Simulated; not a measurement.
Response to strain in BN

Take BN in the wurtzite structure (space group P6_3mc, No. 186) as the base.

```
CELL_PARAMETERS angstrom
      2.54100     0.00000     0.00000
     -1.27050     2.20057     0.00000
      0.00000     0.00000     4.20330
ATOMIC_POSITIONS crystal
  B  0.33333 0.66667 0.00027
  B  0.66667 0.33333 0.50027
  N  0.33333 0.66667 0.37473
  N  0.66667 0.33333 0.87473
```

Cartesian axes are those of the cell as printed.

Strains are applied to the cell and any free atomic positions relax.

All numbers come from an electronic-structure code, PBEsol, PAW, cutoff 420 eV, no SOC.

Notes on the quantities. pressure: mean of the normal stresses, compression positive.

| change | pressure | smallest direct gap | volume per atom | electron mass | band gap |
|---|---|---|---|---|---|
| base | 0.00 GPa | 8.21 eV | 5.88 Å³ | 0.30 mₑ along c, 0.50 mₑ across (at K) | 4.96 eV |
| uniaxial strain ε_xx = +0.60 % | -2.26 GPa | 8.17 eV | 5.91 Å³ | 0.30 mₑ along z, 0.50 mₑ across (off the special points) | 4.97 eV |
| uniaxial strain ε_xx = +1.20 % | -4.44 GPa | 8.10 eV | 5.95 Å³ | – | 4.97 eV |
| uniaxial strain ε_xx = +1.80 % | -6.54 GPa | 8.00 eV | 5.98 Å³ | 0.31 mₑ along z, 0.53 mₑ across (off the special points) | 4.97 eV |
| uniaxial strain ε_xx = +2.40 % | [?] | 7.89 eV | 6.02 Å³ | 0.30 mₑ along z, 0.51 mₑ across (off the special points) | 4.98 eV |
| uniaxial strain ε_xx = +3.00 % | -10.50 GPa | [?] | 6.05 Å³ | 0.30 mₑ along z, 0.53 mₑ across (off the special points) | 4.98 eV |

Question: Some entries are withheld; estimate them.

Answer: 
- uniaxial strain ε_xx = +2.40 %, pressure: -8.56 GPa
- uniaxial strain ε_xx = +3.00 %, smallest direct gap: 7.78 eV

Masses are band curvatures over ±0.01 Å⁻¹ around the edge; their small, uneven changes from one strain to the next are within numerical scatter and show no trend. Whether these cells are dynamically stable was not tested. k-point labels follow each cell's own Brillouin zone.
